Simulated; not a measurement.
Structures of equal composition on the (000-1) surface of 4H silicon carbide (C plane on top): (√3x√3)R30° B adatom at H3; (√3x√3)R30° B adatom at T4. The slabs share one bottom face, and each structure is named by its start. These are constructed structures in small cells; real faces may alloy, dewet or reconstruct in larger ones, and not all known structures of the face are among them. Slabs of about 11 Å with all that they carry, Fermi-Dirac smearing of 0.025 eV. Bottom of the slabs: H caps. Relaxed from the named starts with such symmetry as they have, on meshes of like density; energies extrapolated to zero smearing; no spin-orbit coupling, no U. Spin-polarised runs, if any, are marked in brackets, and their order is one that fits the cell; the others ran without spin. Where a second, spin-polarised start was run, the lower counts.

Host crystal: 4H silicon carbide, with a band gap (PBE, scalar-relativistic without spin-orbit coupling).

Level of theory: r2SCAN, at the PBE geometry (plane waves to 500 eV, PAW).

Q: Rank these by energy per 1x1 cell (lowest first), as r2SCAN, at the PBE geometry gives it.

A: (√3x√3)R30° B adatom at H3 (0.000 eV, gap 2.25 eV on the mesh), (√3x√3)R30° B adatom at T4 (0.297 eV, gap 2.31 eV on the mesh)
